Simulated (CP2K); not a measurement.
Several settings converged on SnTe (Fm-3m, 2 atoms in the cell)

```xyz
2
Lattice="4.4466 0.0000 0.0000 2.2233 3.8508 0.0000 2.2233 1.2836 3.6306" Properties=species:S:1:pos:R:3 pbc="T T T"
Sn     0.0000     0.0000     0.0000
Te     4.4466     2.5672     1.8153
```

Base method: PBEsol, GPW, DZVP-MOLOPT-PBE-GTH basis, GTH-PBE potentials (POTENTIAL_UZH) run with CP2K.

Base settings: CUTOFF = 500 Ry; REL_CUTOFF = 50 Ry; SMEAR/METHOD = FERMI_DIRAC; ELECTRONIC_TEMPERATURE = 116.05 K; KPOINTS/SCHEME = MONKHORST-PACK 3 3 3; XC_FUNCTIONAL = PBE:PBESOL; Sn/BASIS_SET = DZVP-MOLOPT-PBE-GTH-q14; Sn/POTENTIAL = GTH-PBE-q14; Te/BASIS_SET = DZVP-MOLOPT-PBE-GTH-q6; Te/POTENTIAL = GTH-PBE-q6.

Core times come from one kind of shared machine, to one figure; runs under 30 s give none.

**Zone-centre phonons against the cutoff**

In this ladder: EPS_SCF = 1e-08; SMEAR/METHOD and ELECTRONIC_TEMPERATURE unset; EXTRAPOLATION = USE_GUESS; DX = 0.01 bohr.

The mesh stays at the base's, so the ladder's end is converged at best in this setting alone.

Frequencies are those of the unrelaxed cell, without the LO-TO term of polar crystals. Negative values stand for imaginary frequencies. The soft mode of SnTe depends strongly on the k-mesh, and 3 x 3 x 3 is too coarse to tell how unstable the crystal is.

Only quantities that move along the ladder and can be compared are tabulated.

```tsv
CUTOFF	highest zone-centre frequency (cm⁻¹)	core time / last (rough)
250 Ry	-70.3	0.8
300 Ry	-69.4	0.8
350 Ry	-77.0	0.5
420 Ry	-79.0	1
500 Ry	-79.1	1
600 Ry	-77.8	1
```

Coarsest CUTOFF that holds the highest zone-centre frequency within 5 cm⁻¹ of the last step, with all finer ones: 350 Ry; the step before is off by over 8 cm⁻¹.

Two neighbours can agree and both be off: 250 Ry and 300 Ry differ by 0.9 cm⁻¹ in the highest zone-centre frequency, yet both lie over 7 cm⁻¹ from the last step.

**The size of the supercell around a displaced atom**

On SnTe (Fm-3m, 4 atoms in the cell), and larger cells.

In this ladder: GAMMA_CENTERED = T.

Steps: 2 x 1 x 1 supercell, one Te atom moved by 0.02 angstrom along a cubic axis (not the z of the cell above); 2 x 2 x 1 supercell, one Te atom moved in the same way; and so on. The meshes are 2 x 3 x 3, 2 x 2 x 3 and 2 x 2 x 2, so the k-point density rises along the ladder, and the changes mix the effects of cell size and mesh.

Only quantities that move along the ladder and can be compared are tabulated.

| atoms | largest change of a force by the displacement (eV/Å) | core time / last (rough) |
|---|---|---|
| 4 | 0.0631 | 0.5 |
| 8 | 0.0610 | 0.5 |
| 16 | 0.0667 | 1 |

Smallest size that holds the largest change of a force by the displacement within 0.005 eV/Å: not settled: the last two steps still differ by 0.0057 eV/Å, over half the tolerance, so the ladder does not show it.

On the base run: the starting cell has typed, rounded lattice constants, without a prior relaxation at this level. Its lattice was rescaled by up to half a per cent. Values carry the incompleteness of an atom-centred basis. The potentials were made for another functional than the one used. A gap is left out here, as mesh or smearing make it unsure.
